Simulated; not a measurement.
## Effect of Na on a K site on K2P3

Base system: a 20-atom supercell of K2P3 (space group Fmmm, No. 69; a = 8.5232 Å, b = 9.2597 Å, c = 14.1534 Å; a cell from a computed database, its experimental status unchecked) at its relaxed geometry.

The change: one K atom is replaced by Na, atoms relaxed at fixed cell, starting from a slightly rattled geometry.

The values are results of PBEsol/PAW, no spin-orbit coupling, not measurements. Settings: 3×3×3 k-points, 0.01 eV Fermi–Dirac smearing.

```json
[
 {"quantity": "pressure", "base": "0.0 GPa", "changed": "-0.5 GPa", "shift": "-0.5 GPa"},
 {"quantity": "gap of the supercell", "base": "0.57 eV", "changed": "0.51 eV", "shift": "-0.06 eV"},
 {"quantity": "total moment of the cell", "base": "–", "changed": "0.0 μB", "shift": "–"},
 {"quantity": "largest displacement of a host atom from its site in the perfect cell", "base": "–", "changed": "0.06 Å", "shift": "–"},
 {"quantity": "mean distance from the defect site to its nearest host atoms", "base": "3.39 Å", "changed": "3.36 Å", "shift": "-0.03 Å"}
]
```

Cost of the whole job for the changed cell (relaxation, final SCF and bands): roughly 18 core-minutes.

The magnetic state is the one reached from the starting moments; the real material's order can differ, and small cells can't hold many antiferromagnetic ones. The cell is small, so the values are those of an ordered compound at a high defect concentration; dilute-limit values will differ. Starting moments died away, wholly or in part, for Na on a K site; another magnetic solution may exist. The defect cell is spin-polarised and ends with 0.0 μB.
